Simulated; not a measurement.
## By hand: formation energy of Zn4Te3S (P-4m2) from the elements

Subject: the formation energy of Zn4Te3S (P-4m2) from the elements. Reaction: S (Fddd) + 3 Te (P3₁21) + 4 Zn (hcp) → Zn4Te3S (P-4m2). A negative value means that the right-hand side lies lower. The value is per atom of the solid.

Zn4Te3S (P-4m2), 8 atoms in the cell; this is a structure built by hand that this text hasn't matched to a measured one. Conventional cell: a = 4.191 Å, b = 4.191 Å, c = 11.741 Å, α = 90.00°, β = 90.00°, γ = 90.00°.

Setting: static, neutral cells (PAW) whose structures rest at the PBE+D3(BJ) level. The program runs with its default PAW set. Other levels take these structures. The lattices are those relaxed with PBE+D3(BJ), so at other levels the solids can be strained. Larger cells are relaxed from a start prepared with the learned potential CHGNet, on a coarser mesh till forces fall under 0.03 eV/Å, which some starts already meet. The runs are scalar-relativistic, without spin-orbit coupling.

Total energies of the cells in eV, at zero smearing width. They compare only within one column; the weights balance every element.

| cell | atoms | weight | r2SCAN+D4 |
|---|---|---|---|
| Zn4Te3S (P-4m2) | 8 | +32 | -35198.97072 |
| S (Fddd) | 32 | −1 | -28989.14945 |
| Te (P3₁21) | 3 | −32 | -20984.87285 |
| Zn (hcp) | 2 | −64 | -6651.58269 |

r2SCAN+D4: 32 × (-35198.97072) − (-28989.14945) − 32 × (-20984.87285) − 64 × (-6651.58269) = -160.690 eV; dividing by 256 atoms gives -0.63 eV/atom.

What follows from the r2SCAN+D4 value: A formula unit of Zn4Te3S has 8 atoms, so it forms with -0.6277 × 8 = -5.022 eV, or -484.5 kJ/mol at 96.485 kJ/mol per eV.
